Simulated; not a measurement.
## Response to strain in Ir

The parent structure is Ir in the fcc (Cu type) structure (space group Fm-3m, No. 225; a = 3.8716 Å; relaxed with 0.1 eV smearing). Axes: x, y, z lie along the cube axes.

Strains are applied to the cell and any free atomic positions relax; under biaxial strain the out-of-plane vector relaxes too.

All numbers come from plane-wave PAW DFT at the PBE level (unnamed code 420 eV), without spin-orbit coupling.

Notes on the quantities. pressure: mean of the normal stresses, compression positive; energy relative to the base: free energy F.

```tsv
change	volume per atom	pressure	energy relative to the base
base	14.51 Å³	0.0 GPa	0 meV/atom
biaxial strain −2.50 %, plane normal [111], relaxed out of plane	13.97 Å³	15.2 GPa	+48 meV/atom
biaxial strain −1.67 %, plane normal [111], relaxed out of plane	14.15 Å³	9.6 GPa	+21 meV/atom
biaxial strain −1.25 %, plane normal [111], relaxed out of plane	14.24 Å³	7.0 GPa	+12 meV/atom
biaxial strain −0.83 %, plane normal [111], relaxed out of plane	14.33 Å³	4.5 GPa	+5.0 meV/atom
biaxial strain +0.42 %, plane normal [111], relaxed out of plane	…	-2.1 GPa	…
biaxial strain +0.83 %, plane normal [111], relaxed out of plane	14.69 Å³	-4.1 GPa	+4.7 meV/atom
biaxial strain +1.25 %, plane normal [111], relaxed out of plane	14.78 Å³	-5.9 GPa	+10 meV/atom
biaxial strain +2.08 %, plane normal [111], relaxed out of plane	14.96 Å³	-9.4 GPa	+28 meV/atom
biaxial strain +2.50 %, plane normal [111], relaxed out of plane	15.05 Å³	-10.9 GPa	+40 meV/atom
```

Problem. Some entries are withheld; estimate them.

Solution. 
- biaxial strain +0.42 %, plane normal [111], relaxed out of plane, volume per atom: 14.60 Å³
- biaxial strain +0.42 %, plane normal [111], relaxed out of plane, energy relative to the base: +1.2 meV/atom

No phonon test of stability was made. The final runs are not spin-polarised.
